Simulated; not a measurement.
Amorphous zirconia (Zr₂₀O₄₀), 60 atoms at 5.73 g/cm³, one PBE-relaxed geometry, zone centre. Methods: PBE, scalar-relativistic without spin-orbit coupling; HSE06, scalar-relativistic without spin-orbit coupling. Plane waves to 420 eV (r2SCAN 500 eV); exact exchange is cut at the cell's faces. At PBE the levels at the filled edge of the gap are localised (band-tail or defect states). All rungs ran without spin polarisation.

Preparation: random packing, a CHGNet melt and quench, and a DFT relaxation. O atoms were pushed apart under 1.9 Å during the dynamics, to hinder bonds among them. It is the lowest in DFT energy of 2 quenches. It is a model cell: composition and starting density were chosen by hand, and all elements were melted together. No dispersion term was used. Its density started from a set value of 5.69 and ended at 5.73 g/cm³. The simulated quench (nominally 240 K/ps over its main leg) is rapid and tends to freeze in more defects than a deposited or slowly cooled glass has. A cell of this size samples the disorder only roughly. The volume was free in the relaxation, at fixed shape. Stress components on the final sampling reach 3.4 GPa. On a 2×2×2 Γ-centred mesh force components of up to 0.13 eV/Å stay, since the relaxation ran on the zone centre alone.

The relaxation ran on the zone centre alone. At PBE the level gap is 3.23 eV on a 2×2×2 Γ-centred mesh, and the spacing at the zone centre alone 3.36 eV.

Problem. What zone-centre spacing does HSE06 give, roughly?

Solution. 4.89 eV (+1.53 eV against PBE).

The highest filled and the lowest empty state spread over these numbers of atoms (participation numbers): PBE: 10.5 and 18.2; HSE06: 9.6 and 18.4.
